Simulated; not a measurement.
O on the P site (broken-bond start) in zinc-blende BP: one set of geometries, relaxed with PBE, evaluated (PAW, plane waves to 420 eV, 500 eV under r2SCAN) with PBE, r2SCAN.

Set-up: 64-site cell; 2×2×2 shifted k-points; start: the P site; started 0.95 Å off site, one bond broken; charged states image-corrected; energies good to tenths of an eV; flagged in the runs: a strain field that reaches the edge of the cell.

```
quantity                                                                       PBE  r2SCAN
----------------------------------------------------------------------------  ----  ------
host gap (eV)                                                                 1.25    1.42
ε(+1/0) above the VBM (eV)                                                    0.43    0.44
neutral formation energy against O2 molecule in a box, black phosphorus (eV)  1.22    1.25
largest moment on one atom at charge 0 (μB)                                   0.23    0.26
```

PBE gives a gap 0.17 eV narrower than r2SCAN does, while the (+1/0) level stays at the same height above the valence-band maximum within the accuracy of these energies.

The program is a code for electronic structure.
